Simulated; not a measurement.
Band offsets of ZnO less GaN at a (10-10) junction, both in the wurtzite type on the lattice of GaN strained by +3 %, plain interfaces, from a 4/4 superlattice relaxed at PBE. Every level ran on that geometry; hybrids on coarser meshes.

Values marked by level come from PBE (plane waves to 420 eV, PAW); r2SCAN (plane waves to 500 eV, PAW); HSE06 (plane waves to 420 eV, PAW); HSE06 with spin-orbit coupling (plane waves to 420 eV, PAW). Geometries and values that name no level are of the first. Values not marked SOC have no spin–orbit coupling; PBE gaps are too small against experiment. Its k-point mesh 7×5×1, Fermi–Dirac width 0.01 eV. HSE06 ran on meshes of its own (6×4×4, 5×3×1, 5×3×3); its edges and gaps are taken over the mesh and over extra points off it, mostly where PBE has its edges.

```tsv
level	valence offset (eV)	conduction offset (eV)	alignment
PBE	-0.47	-1.03	type II
r2SCAN	-0.57	-1.08	type II
HSE06 edges, PBE line-up	(withheld)	(withheld)	(withheld)
HSE06	(withheld)	(withheld)	–
HSE06+SOC	(withheld)	(withheld)	(withheld)
```

Task: Complete the blanks.

Result: 
- HSE06 edges, PBE line-up, valence offset (eV): -0.92
- HSE06 edges, PBE line-up, conduction offset (eV): -1.00
- HSE06 edges, PBE line-up, alignment: type II
- HSE06, valence offset (eV): -0.98
- HSE06, conduction offset (eV): -1.06
- HSE06+SOC, valence offset (eV): -0.98
- HSE06+SOC, conduction offset (eV): -1.06
- HSE06+SOC, alignment: type II

Against the last row, PBE's valence offset differs by +0.51 eV and its conduction offset by +0.03 eV (PBE less that row).
